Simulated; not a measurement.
# NH3 on the (100) surface of silicon (2x1 dimers with OH on every atom; a constructed slab, bottom: dihydride, held), one in a cell of 60 Å², started at the site 'top O'

Calculation: HSE06, at the PBE geometry (plane waves to 420 eV, PAW).

Set-up: 52 atoms, 12.6 Å thick at the start with caps and adatoms under the adsorbate (thin: gaps and levels are the slab's own); mesh 2x2x1; 0.01 eV smearing; dipole correction on; single point; on the structure that PBE left under its start's symmetry; no spin, no spin-orbit, no U, no dispersion correction. At the end no host atom lies within bonding distance. In PBE it is, or lies within 0.03 eV of, the lowest of the starts that converged; the order may differ at this level.

```
Quantity                                                                                                                                                           Value
--------------------------------------------------------------------------------------  --------------------------------------------------------------------------------
adsorption energy against NH3(g) at the same level                                                                                                            -53 kJ/mol
gap of the slab on its k-mesh                                                                                                                                    1.61 eV
highest filled level below the top vacuum level                                                                                                                  4.24 eV
change of the step from the bottom to the top vacuum level, against the clean slab                                                                              -0.78 eV
height of the binding atom over the mean of the host atoms within 0.3 Å of the top one                                                                           0.933 Å
nearest host atoms of the binding atom                                                                                             H at 1.67 Å, O at 2.68 Å, O at 2.96 Å
caution                                                                                 the clean host was not checked against rearrangement in a larger or rattled cell
note                                                                                                     in the relaxation the adsorbate left its starting site by 2.1 Å
cost                                                                                                                              about 50 core-minutes (a rough figure)
```

A negative adsorption energy means that the adsorbate is more stable on the surface than in its reference.
